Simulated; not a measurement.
# Thickness series in hypothetical P6_3/mmc SiS2

Start from SiS2 in the 2H-MoS2 type structure (space group P6_3/mmc, No. 194; a hypothetical phase, not in the database extracts checked; layered, stacked along the Cartesian z axis).

```yaml
crystal:
  lattice:
    - [3.22449, 0.00000, 0.00000]
    - [-1.61225, 2.79249, 0.00000]
    - [0.00000, 0.00000, 12.15321]
  atoms:
    - { symbol: Si, position: [0.33333, 0.66667, 0.25000] }
    - { symbol: Si, position: [0.66667, 0.33333, 0.75000] }
    - { symbol: S, position: [0.33333, 0.66667, 0.63081] }
    - { symbol: S, position: [0.66667, 0.33333, 0.13081] }
    - { symbol: S, position: [0.66667, 0.33333, 0.36919] }
    - { symbol: S, position: [0.33333, 0.66667, 0.86919] }
```

Free-standing slabs (3 atom(s) a layer) normal to the stacking axis with 15 Å of vacuum; in-plane cell relaxed.

Method: r2SCAN+rVV10 (plane waves to 500 eV, PAW, no spin-orbit coupling), earlier PAW set.

Notes on the quantities. excess energy per area of both faces: slab less bulk energy over the cell's area: twice a surface energy; uncertain by up to 0.2 J/m².

| variant | smallest direct gap | band gap | excess energy per area of both faces |
|---|---|---|---|
| base | 0.69 eV | zero | – |
| 1 layer | ___ | ___ | ___ |
| 2 layers | 1.12 eV | 0.26 eV | 0.3 J/m² |
| 3 layers | 0.96 eV | 0.16 eV | 0.3 J/m² |

Problem. Fill in the withheld entries from the trend.

Solution. 
- 1 layer, smallest direct gap: 1.41 eV
- 1 layer, band gap: 0.44 eV
- 1 layer, excess energy per area of both faces: 0.31 J/m²

Slab and bulk use different k-meshes, which limits the precision of the excess energy. Whether these cells are dynamically stable was not tested. The final runs are not spin-polarised. Gaps under 0.05 eV, about the width of the smearing, are given as zero. The zero or small gap of SiS2 can change with the level of theory.

The program is an electronic-structure code.
